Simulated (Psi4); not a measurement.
Psi4 1.11, M06-L/def2-svp: B(GeH3)(NMe2)(OH) (CN(C)[B](O)[GeH3]), 16 atoms. The geometry is a generated start, not checked to be a minimum at this level.

| Item | Result |
|---|---|
| task | gradient |
| method | m06-l |
| basis | def2-svp |
| memory | 7 GB |
| scf_type | df (default) |
| guess | auto, which took SAD (default) |
| diis_max_vecs | 10 (default) |
| scf_initial_accelerator | adiis (default) |
| e_convergence | 1e-08 (default) |
| d_convergence | 1e-08 (default) |
| basis functions (reference run) | 152 |
| grid points (reference run) | 2872341 |

```xyz
16

B     -0.1258     0.8105    -0.3016
Ge     1.5626     0.8775    -1.4373
H      1.8232    -0.2657    -2.3820
H      1.6296     2.0693    -2.3627
H      2.8912     0.9685    -0.7253
N     -0.4536    -0.3076     0.4633
C     -1.6763    -0.4020     1.2313
C      0.3515    -1.5020     0.5543
H     -2.2992    -1.2232     0.8614
H     -1.4505    -0.5859     2.2870
H     -2.2242     0.5327     1.1387
H      0.5434    -1.7500     1.6050
H     -0.1589    -2.3527     0.0884
H      1.3093    -1.3509     0.0559
O     -0.9909     1.8658    -0.2717
H     -0.7315     2.6157    -0.8048
```
Charge 0, spin multiplicity 1.

The reference run has dft_radial_points = 200, dft_spherical_points = 974, dft_pruning_scheme = none (default); it is not itself proven converged. Single runs; times are not shown.

Settings tried, all else as in the reference:
- dft_radial_points = 35, dft_spherical_points = 110
- dft_radial_points = 99, dft_spherical_points = 590, dft_pruning_scheme = robust
- dft_radial_points = 50, dft_spherical_points = 194
- dft_radial_points = 75 (default), dft_spherical_points = 302 (default)
- dft_radial_points = 150, dft_spherical_points = 770
- dft_radial_points = 25, dft_spherical_points = 50
- dft_radial_points = 75 (default), dft_spherical_points = 302 (default), dft_pruning_scheme = treutler
- dft_radial_points = 75 (default), dft_spherical_points = 302 (default), dft_pruning_scheme = robust
- dft_radial_points = 99, dft_spherical_points = 590
- dft_radial_points = 99, dft_spherical_points = 590, dft_pruning_scheme = treutler
- dft_radial_points = 75 (default), dft_spherical_points = 434

**Question.** Sort the settings: which keep to the reference within 10 meV/atom in energy, 100 meV/Å in forces (largest component), and which don't?

**Answer.** Within it: dft_radial_points = 150, dft_spherical_points = 770; dft_radial_points = 99, dft_spherical_points = 590, dft_pruning_scheme = robust; dft_radial_points = 99, dft_spherical_points = 590; dft_radial_points = 75 (default), dft_spherical_points = 302 (default); dft_radial_points = 75 (default), dft_spherical_points = 302 (default), dft_pruning_scheme = robust; dft_radial_points = 75 (default), dft_spherical_points = 434. At the edge (between 0.75 and 1.33 times the tolerance): dft_radial_points = 99, dft_spherical_points = 590, dft_pruning_scheme = treutler; dft_radial_points = 75 (default), dft_spherical_points = 302 (default), dft_pruning_scheme = treutler. Outside: dft_radial_points = 50, dft_spherical_points = 194; dft_radial_points = 35, dft_spherical_points = 110; dft_radial_points = 25, dft_spherical_points = 50.

```csv
setting,grid points,energy against the reference,difference in forces (largest component)
the reference,2872341,—,—
"dft_radial_points = 150, dft_spherical_points = 770",1714343,−0.0046 meV/atom,1.0 meV/Å
"dft_radial_points = 99, dft_spherical_points = 590, dft_pruning_scheme = robust",606086,+0.24 meV/atom,2.8 meV/Å
"dft_radial_points = 99, dft_spherical_points = 590",870096,+0.24 meV/atom,2.9 meV/Å
"dft_radial_points = 75 (default), dft_spherical_points = 302 (default)",339777,−5.2 meV/atom,33 meV/Å
"dft_radial_points = 75 (default), dft_spherical_points = 302 (default), dft_pruning_scheme = robust",231757,−5.3 meV/atom,38 meV/Å
"dft_radial_points = 75 (default), dft_spherical_points = 434",487468,−5.3 meV/atom,33 meV/Å
"dft_radial_points = 99, dft_spherical_points = 590, dft_pruning_scheme = treutler",449030,+0.15 meV/atom,88 meV/Å
"dft_radial_points = 75 (default), dft_spherical_points = 302 (default), dft_pruning_scheme = treutler",185293,−5.3 meV/atom,110 meV/Å
"dft_radial_points = 50, dft_spherical_points = 194",147923,−49 meV/atom,67 meV/Å
"dft_radial_points = 35, dft_spherical_points = 110",58898,−79 meV/atom,410 meV/Å
"dft_radial_points = 25, dft_spherical_points = 50",19207,+210 meV/atom,1500 meV/Å
```

Total energies are compared; such shifts often cancel in part in energy differences. The gradients leave out the derivatives of the grid weights. The tolerance is a choice made for this comparison.
